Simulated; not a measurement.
Cl on the 1x1 (100) surface of rock-salt TiC (cut with top plane C + Ti), one in a 3x3 cell, started at the site 'top Ti'

These are PBE (plane waves to 420 eV, PAW) values and carry that method's errors.

Model: 73-atom slab, 6.6 Å thick at the start under the adsorbate (thin: gaps and levels are the slab's own), 4x4x1 mesh, Fermi-Dirac 0.1 eV, dipole correction, 36 atoms held, the rest relaxed; symmetry of the start imposed; no spin, no spin-orbit, no U, no dispersion correction. At the end it is bonded to Ti. In PBE it is, or lies within 0.03 eV of, the lowest of the starts that converged.

```yaml
adsorption energy against ½ Cl2(g): -1.04 eV
work_function_of_the_top_face: 5.49 eV
change_of_the_work_function: 1.03 eV
change_of_the_step_from_the_bottom_to_the_top_vacuum_level_against_the_clean_slab: 1.01 eV
energy_released_by_relaxation: 0.50 eV
height of the binding atom over the mean of the host atoms within 0.3 Å of the top one: 2.519 Å
nearest_host_atoms_of_the_binding_atom: Ti at 2.32 Å, C at 3.32 Å, C at 3.32 Å
largest_move_of_a_host_atom: 0.26 Å
cost: around 60 core-minutes (rough)
```

A negative adsorption energy means that the adsorbate is more stable on the surface than in its reference.
